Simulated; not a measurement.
A computed series for Cs2AgBiBr6: pressure series

The reference is Cs₂AgBiBr₆ (space group Fm-3m, No. 225; a = 11.477 Å).

Cell and atoms are relaxed at each pressure.

Computed with PBE (PAW, spin-orbit coupling left out).

Notes on the quantities. enthalpy: H = E + PV relative to the base's energy.

```csv
variant,electron mass,density,enthalpy
base,"0.35 mₑ along k, 0.26 mₑ across (at L)",4.67 g/cm³,–
pressure −2 GPa,"0.32 mₑ along k, 0.28 mₑ across (at L)",3.97 g/cm³,-0.50 eV/atom
pressure −1 GPa,"0.34 mₑ along k, 0.27 mₑ across (at L)",4.40 g/cm³,-0.24 eV/atom
pressure 1.8 GPa,"0.36 mₑ along k, 0.25 mₑ across (at L)",5.01 g/cm³,+0.41 eV/atom
pressure 4.2 GPa,"0.37 mₑ along k, 0.25 mₑ across (at L)",5.36 g/cm³,+0.92 eV/atom
pressure 9 GPa,"0.38 mₑ along k, 0.24 mₑ across (at L)",5.88 g/cm³,+1.86 eV/atom
pressure 18 GPa,"0.39 mₑ along k, 0.24 mₑ across (at L)",6.59 g/cm³,+3.44 eV/atom
pressure 30 GPa,"0.40 mₑ along k, 0.23 mₑ across (at L)",7.29 g/cm³,+5.34 eV/atom
pressure 45 GPa,–,7.98 g/cm³,+7.51 eV/atom
pressure 60 GPa,–,8.55 g/cm³,+9.50 eV/atom
```

The mesh was chosen for an insulator and is coarse for the gapless case. With Bi present, leaving out spin-orbit coupling can change the band edges. The levels and masses belong to the bands next to the band gap. Load acts through the strain it causes; cell and atoms are relaxed under it. Masses are band curvatures over ±0.01 Å⁻¹ around the edge. Along k means along the line from Γ to the band edge. Stability against distortions was not tested. No other phases were tried under pressure. No Hubbard U is applied, and correlation can decide whether such a compound is a metal. The final runs are not spin-polarised.
